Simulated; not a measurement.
Start from NaNbO$_{3}$ in the cubic perovskite structure (space group Pm-3m, No. 221; a = 3.948 Å; a model cell). Axes: x, y, z lie along the cube axes.

Level of theory: r2SCAN/PAW, without spin-orbit coupling.

For the base:

The pressure is 0.0 kbar. The band gap comes out as 2.09 eV and the smallest direct gap is 2.88 eV.

Now apply this change: uniaxial strain ε_zz = −2.16 %, all other strain components held at zero, atoms relaxed at fixed cell.

**Question.** How does this affect the pressure, band gap, smallest direct gap and energy relative to the base?

**Answer.** The pressure (mean of the normal stresses, compression positive) goes from zero to 47.5 kbar; the band gap goes up by 0.028 eV (2.09 eV → 2.11 eV); the smallest direct gap rises by 0.034 eV (2.88 eV → 2.92 eV); the energy increases by 8.6 meV/atom.

No phonon test of stability was made. Many cubic perovskites are stable only at high temperature; tilts and polar distortions were not tested.
